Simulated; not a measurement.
A geometry from early in the relaxation of S on the 1x1 (0001) surface of hexagonal WC (cut with top plane W), one in a 2x2 cell, started at the site 'over C at depth 1.4 Å'.

Host crystal: hexagonal WC, a metal or without a clear band gap (PBE).

```
CELL_PARAMETERS angstrom
      5.84411     0.00000     0.00000
     -2.92206     5.06115     0.00000
      0.00000     0.00000    28.00000
ATOMIC_POSITIONS crystal
  W  0.00000 0.00000 0.34912
  W  0.00000 0.50000 0.34912
  W  0.50000 0.00000 0.34912
  W  0.50000 0.50000 0.34912
  C  0.33333 0.16667 0.39763
  C  0.33333 0.66667 0.39763
  C  0.83333 0.16667 0.39763
  C  0.83333 0.66667 0.39763
  W  0.00000 0.00000 0.44911
  W  0.00000 0.50000 0.44911
  W  0.50000 0.00000 0.44911
  W  0.50000 0.50000 0.44911
  C  0.33333 0.16667 0.50000
  C  0.33333 0.66667 0.50000
  C  0.83333 0.16667 0.50000
  C  0.83333 0.66667 0.50000
  W  0.00000 0.00000 0.55089
  W  0.00000 0.50000 0.55089
  W  0.50000 0.00000 0.55089
  W  0.50000 0.50000 0.55089
  C  0.33333 0.16667 0.60237
  C  0.33333 0.66667 0.60237
  C  0.83333 0.16667 0.60237
  C  0.83333 0.66667 0.60237
  W  0.00000 0.00000 0.65088
  W  0.00000 0.50000 0.65088
  W  0.50000 0.00000 0.65088
  W  0.50000 0.50000 0.65088
  S  0.33333 0.16667 0.72803
```

Slab: 29 atoms, 8.4 Å thick at the start under the adsorbate (thin: gaps and levels are the slab's own); k 6x6x1, smearing 0.1 eV, dipole-corrected; one frame; symmetry of the start imposed; no spin, no spin-orbit, no U, no dispersion correction.

Question: Which of the free atoms feel forces over three tenths of the largest with PBE, and what are they? Held atoms (counted from 1): 1, 2, 3, 4, 5, 6, 7, 8, 9, 10, 11, 12.

Answer: 

| atom | Fx (eV/Å) | Fy | Fz |
|---|---|---|---|
| S29 | 0.00 | 0.00 | -4.04 |
| W25 | -0.71 | -0.41 | 1.52 |
| W27 | 0.71 | -0.41 | 1.52 |
| W28 | 0.00 | 0.82 | 1.52 |
